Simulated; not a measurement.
Take KNbO3 in the cubic perovskite structure (space group Pm-3m, No. 221; a = 3.986 Å) as the base. Axes: x, y, z lie along the cube axes.

One thing is altered: uniaxial strain ε_yy = +4.33 %, all other strain components held at zero, atoms relaxed at fixed cell.

Levels (PAW): PBEsol (420 eV, no SOC); r2SCAN (500 eV, scalar-relativistic without spin-orbit coupling); HSE06 (420 eV, no spin-orbit coupling).

One geometry, relaxed with PBEsol, under each level:

```tsv
level	band gap	lowest conduction level above the VBM at special points	pressure
PBEsol	1.41 eV	Γ 1.41 eV; Z 1.52 eV; X 1.53 eV; R 3.70 eV	-6.78 GPa
r2SCAN	___	___	___
HSE06	2.68 eV	Γ 2.68 eV; Z 2.78 eV; X 2.80 eV	–
```

**Question.** Give the withheld r2SCAN results.

**Answer.** 
- r2SCAN, band gap: 1.82 eV
- r2SCAN, lowest conduction level above the VBM at special points: Γ 1.82 eV; Z 1.92 eV; X 1.93 eV; R 4.03 eV
- r2SCAN, pressure: -5.76 GPa

Single points use the geometry relaxed with PBEsol. Their cutoffs differ, which shifts pressures a little. The hybrid gap comes from the SCF mesh plus the semilocal run's edge points and a few special points and is an upper bound. No phonon test of stability was made. Many cubic perovskites are stable only at high temperature; tilts and polar distortions were not tested. This is not the structure that KNbO3 has at room temperature and ambient pressure. k-point labels follow each cell's own Brillouin zone.
